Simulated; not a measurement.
monolayer 1T ZrS2 under biaxial strain, atoms relaxed at each strain; no spin-orbit coupling. Depth of the valence edge below the vacuum level, read on the runs' k-meshes; the valley that forms the edge may change with strain.

Method: PBE (plane waves to 420 eV, PAW).

```
run   strain (%)  valence edge below vacuum (eV)
----  ----------  ------------------------------
-4 %          -4                            6.15
-2 %          -2                            6.33
+0 %           0                            6.47
+2 %           2                            6.59
+4 %           4                               ?
+6 %           6                            6.64
```

Problem. Fit a straight line y = a·x + b by least squares to the 5 complete rows (x: strain (%); y: valence edge below vacuum (eV)).

Solution. the means are x̄ = 0.40 and ȳ = 6.4360; Σ(x − x̄)² = 59.200 and Σ(x − x̄)(y − ȳ) = 2.8880, so a = 0.049 and b = ȳ − a·x̄ = 6.416. The largest residual is 0.076. On average over this range the edge moves by -0.049 eV on the absolute scale for each 1 % of biaxial strain, but the rows curve: the change is steeper under compression and flattens under tension.

Problem. What does the line predict for the withheld row, +4 %, and what did the calculation give?

Solution. the line gives 6.61; the calculation gave 6.67, a miss of 0.06. This is no random scatter: the depth follows a curve that lies above the line in the middle of the range and below it at both ends, and it falls again from +4 % to +6 %.
